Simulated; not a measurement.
# CdSe, response to strain

The reference is CdSe in the wurtzite structure (space group P6_3mc, No. 186; a = 4.248 Å, c = 6.941 Å). Axes: x lies along a and z along c of the hexagonal cell.

Strains are applied to the cell and any free atomic positions relax; under biaxial strain the out-of-plane vector relaxes too.

All numbers come from LDA (PAW; 420 eV plane waves; no spin-orbit coupling).

Candidates:
(a) biaxial strain −2.40 %, plane normal [001], relaxed out of plane
(b) biaxial strain −1.20 %, plane normal [001], relaxed out of plane
(c) biaxial strain −1.80 %, plane normal [001], relaxed out of plane

Question: Order them by out-of-plane strain, lowest first.

Answer: (b) biaxial strain −1.20 %, plane normal [001], relaxed out of plane (+1.14 %), (c) biaxial strain −1.80 %, plane normal [001], relaxed out of plane (+1.68 %), (a) biaxial strain −2.40 %, plane normal [001], relaxed out of plane (+2.25 %)

Whether these cells are dynamically stable was not tested.
